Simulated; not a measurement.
**2 layers of In2O3-ML, started at antiparallel, shifted by (1/3,2/3) (one layer turned by 180° in the plane, the dipoles of both pointing the same way; facing atoms over hollows or bridges; In2O3-ML a predicted or substrate-bound sheet, here free)**

Methods: PBE+D3(BJ) (plane waves to 420 eV, PAW); PBE+D3(BJ) with spin-orbit coupling (plane waves to 420 eV, PAW). Geometries and values that name no level are of the first. Values not marked SOC have no spin–orbit coupling; PBE gaps are too small against experiment. Its k-point mesh 9×9×1, Fermi–Dirac width 0.01 eV. A dipole correction is on.

The gap between facing atomic planes is 2.20 Å. The step of the vacuum level across the stack (top less bottom) is +2.88 eV and the interaction energy of the frozen layers is -39.8 meV/Å². Most of this binding comes from the D3 term: the interaction energy without it at this geometry is -10.2 meV/Å². No In–O bond forms across the gap, and the small spacing between the planes goes with facing O atoms that sit over hollows. The PBE gap over the mesh and listed points off it is closed and the PBE+SOC gap at the same geometry is closed or nearly so.

```yaml
crystal:
  lattice:
    - [3.40482, 0.00000, 0.00000]
    - [-1.70241, 2.94866, 0.00000]
    - [0.00000, 0.00000, 31.64800]
  atoms:
    - { symbol: O, position: [0.33333, 0.66667, 0.31082] }
    - { symbol: In, position: [0.66667, 0.33333, 0.33415] }
    - { symbol: O, position: [0.66667, 0.33333, 0.39831] }
    - { symbol: In, position: [0.00000, 0.00000, 0.43953] }
    - { symbol: O, position: [0.33333, 0.66667, 0.46500] }
    - { symbol: O, position: [0.00000, 0.00000, 0.53444] }
    - { symbol: In, position: [0.66667, 0.33333, 0.55561] }
    - { symbol: O, position: [0.66667, 0.33333, 0.61984] }
    - { symbol: In, position: [0.33333, 0.66667, 0.66101] }
    - { symbol: O, position: [0.00000, 0.00000, 0.68630] }
```
